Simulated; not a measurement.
The parent structure is Cu3N (space group Pm-3m, No. 221).

```yaml
crystal:
  lattice:
    - [3.76491, 0.00000, 0.00000]
    - [0.00000, 3.76491, 0.00000]
    - [0.00000, 0.00000, 3.76491]
  atoms:
    - { symbol: N, position: [0.00000, 0.00000, 0.00000] }
    - { symbol: Cu, position: [0.50000, 0.00000, 0.00000] }
    - { symbol: Cu, position: [0.00000, 0.00000, 0.50000] }
    - { symbol: Cu, position: [0.00000, 0.50000, 0.00000] }
```

Cartesian axes are those of the cell as printed.

Calculations: plane-wave PAW DFT at the PBEsol level (unnamed code 420 eV), no SOC.

Before the change:

* **Valley order**: M along ⟨110⟩ 0.02 eV; Γ 1.10 eV
* **Volume per atom**: 13.34 Å³
* **Pressure**: 0.0 GPa

It is then changed as follows: biaxial strain +0.33 %, plane normal [001], relaxed out of plane (Cartesian); in-plane vectors clamped, the third vector and the atoms free.

Problem. Predict the new valley order, energy relative to the base, volume per atom and pressure.

Solution. The valley order (the lowest conduction-band minima on the path, energy above the VBM, named in the base's zone) becomes M along [110] 0.03 eV; M along [011] 0.04 eV; Γ 1.08 eV (base: M along ⟨110⟩ 0.02 eV; Γ 1.10 eV); the energy is nearly the same; the volume per atom rises by 0.07 Å³ to 13.41 Å³; the pressure (mean of the normal stresses, compression positive) goes from zero to -0.7 GPa.

No phonon test of stability was made. The final runs are not spin-polarised. The lowest valley's energy is the band gap; before and after the change it is smaller than the smearing width (0.05 eV). PBEsol tends to underestimate gaps.
